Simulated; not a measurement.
**(GaN)1/(ZnO)9 wurtzite (11-20) superlattice on GaN**

A (11-20) superlattice of 1 layers of GaN and 9 of ZnO (both in the wurtzite type), in-plane lattice that of GaN; the cell holds Ga2N2Zn18O18.

Method: PBE (plane waves to 420 eV, PAW). Spin–orbit coupling is left out; PBE gaps are too small against experiment. Its k-point mesh 4×5×2, Fermi–Dirac width 0.01 eV.

```
Property                                                                                          Value
----------------------------------------------------------------------  -------------------------------
period                                                                                          16.59 Å
in-plane lattice vector                                                                         5.574 Å
strain of bulk ZnO held on this lattice, in plane and along the normal  -1.87 and -0.95 %, then +1.58 %
PBE gap of the superlattice over the mesh and listed points off it                              0.80 eV
```

```xyz
40
Lattice="5.5739 0.0000 0.0000 0.0000 5.2437 0.0000 0.0000 0.0000 16.5936" Properties=species:S:1:pos:R:3 pbc="T T T"
Ga    -0.0506    -0.0234     0.0000
N     -0.0424     1.8785     0.0000
Ga     3.7666     2.5985     0.0000
N      3.7584     4.5004     0.0000
Zn     2.8308    -0.0573     1.5899
O      2.8270     1.9898     1.5932
Zn     0.8851     2.5646     1.5899
O      0.8890     4.6117     1.5932
Zn    -0.0004    -0.0031     3.2954
O      0.0350     1.9956     3.3143
Zn     3.7164     2.6188     3.2954
O      3.6810     4.6175     3.3143
Zn     2.7917     0.0018     4.9705
O      2.8155     2.0007     4.9578
Zn     0.9242     2.6237     4.9705
O      0.9005     4.6226     4.9578
Zn     0.0078     0.0014     6.6290
O      0.0250     1.9997     6.6335
Zn     3.7082     2.6232     6.6290
O      3.6910     4.6215     6.6335
Zn     2.7950     0.0027     8.2968
O      2.8121     2.0014     8.2968
Zn     0.9209     2.6246     8.2968
O      0.9039     4.6232     8.2968
Zn     0.0078     0.0014     9.9646
O      0.0250     1.9997     9.9601
Zn     3.7082     2.6232     9.9646
O      3.6910     4.6215     9.9601
Zn     2.7917     0.0018    11.6232
O      2.8155     2.0007    11.6358
Zn     0.9242     2.6237    11.6232
O      0.9005     4.6226    11.6358
Zn    -0.0004    -0.0031    13.2983
O      0.0350     1.9956    13.2793
Zn     3.7164     2.6188    13.2983
O      3.6810     4.6175    13.2793
Zn     2.8308    -0.0573    15.0037
O      2.8270     1.9898    15.0004
Zn     0.8851     2.5646    15.0037
O      0.8890     4.6117    15.0004
```
